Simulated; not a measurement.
Substrate model: alpha-Al2O3(0001), fully hydroxylated, (sqrt3 x sqrt3)R30 cell, 3 oxygen layers, lowest OH layer fixed; cell 8.3 x 8.3 Å at 120°; about 4 Å thick over the host's atoms, 18 atoms held. Level of theory: PBE-D3(BJ) (plane waves to 420 eV, PAW). k mesh 1 x 1 x 1. The slab states were run without spin polarisation. No Hubbard U. Results hold for this slab, coverage and mesh. Barriers come from a climbing-image nudged elastic band between relaxed ends, or a saddle search from its top (force threshold 0.05 eV/Å), without zero-point or thermal terms. The saddle order is not shown. The ends were relaxed from one prepared geometry each.

Structure at the top of the path for: H2O attacks the fragment of NbCl5 (once exchanged) and HCl forms, starting from the surface left by an earlier step (NbCl5 exchanges a ligand with a surface O-H group and HCl forms), after HCl has left.

```
CELL_PARAMETERS angstrom
      7.16970     4.13943     0.00000
     -7.16970     4.13943     0.00000
      0.00000     0.00000    25.00000
ATOMIC_POSITIONS crystal
  O  0.20883 0.09999 0.24718
  O  0.22166 0.46858 0.25112
  O  0.55908 0.12997 0.24598
  O  0.23388 0.76771 0.25245
  O  0.57121 0.44491 0.24607
  O  0.89527 0.11638 0.24492
  O  0.54470 0.77160 0.24132
  O  0.91092 0.46213 0.25293
  O  0.88669 0.78883 0.24749
  Al 0.00155 0.33740 0.21076
  Al 0.33084 0.99587 0.21496
  Al 0.66643 0.66798 0.21152
  Al 0.99852 0.00169 0.20057
  Al 0.33873 0.66997 0.19748
  Al 0.65145 0.32553 0.19700
  O  0.10304 0.23184 0.16153
  O  0.10632 0.54213 0.16135
  O  0.42970 0.20371 0.16059
  O  0.12411 0.89430 0.16260
  O  0.45908 0.56205 0.16015
  O  0.79337 0.23678 0.16126
  O  0.43337 0.89598 0.16098
  O  0.77121 0.56081 0.16183
  O  0.77226 0.87323 0.15997
  Al 0.99991 0.66846 0.12399
  Al 0.33126 0.33285 0.12364
  Al 0.66629 0.00054 0.12441
  Al 0.99518 0.33097 0.10964
  Al 0.32729 0.99693 0.11100
  Al 0.66185 0.66409 0.10962
  O  0.23306 0.12421 0.07407
  O  0.22081 0.43602 0.07595
  O  0.55410 0.10368 0.07634
  O  0.20515 0.77738 0.07370
  O  0.53922 0.44281 0.07376
  O  0.87221 0.11037 0.07391
  O  0.56726 0.79207 0.07399
  O  0.89931 0.45803 0.07429
  O  0.88799 0.77123 0.07619
  H  0.30653 0.17830 0.04210
  H  0.22514 0.39561 0.04008
  H  0.55925 0.06454 0.04037
  H  0.27635 0.71219 0.07335
  H  0.61108 0.37823 0.07352
  H  0.94378 0.04553 0.07367
  H  0.64089 0.84768 0.04214
  H  0.97098 0.51180 0.04203
  H  0.89624 0.73586 0.04000
  H  0.18946 0.06435 0.28496
  H  0.28583 0.39931 0.25976
  H  0.62941 0.06468 0.24972
  H  0.61064 0.43954 0.28234
  H  0.92263 0.12834 0.28331
  H  0.54015 0.77151 0.28121
  H  0.92820 0.58058 0.23841
  H  0.86928 0.81121 0.28471
  Nb 0.12981 0.61828 0.31551
  Cl 0.58702 0.77807 0.35499
  Cl 0.85409 0.56533 0.35566
  Cl 0.24714 0.92655 0.35169
  Cl 0.04739 0.30177 0.34920
  O  0.22776 0.63191 0.40220
  H  0.36817 0.70029 0.39740
  H  0.19372 0.50442 0.41225
```

| Item | Result |
|---|---|
| Forward barrier | 0.72 eV |
| Backward barrier | 0.81 eV |
| Path length | 6.68 Å |
| Band iterations | 15 |
| Movable images | 7 |
| Barrier without the D3 term at these geometries | 0.74 eV |
| Highest plain CHGNet energy over the start along the first path, which was laid between the DFT ends | 0.37 eV |
| Cost of this run | roughly 40 core-minutes |

Here NbCl5 is the monomer.
